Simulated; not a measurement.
Consider these faces of TiAl3, relaxed from ideal cuts in 1x1 cells: (100), (102), (112).

These are PBE (plane waves to 420 eV, PAW) values and carry that method's errors.

### Question
Put the candidates in order of surface energy, lowest first, for PBE.

### Answer
(112) (1.51 J/m²), (100) (1.80 J/m²), (102) (1.93 J/m²)
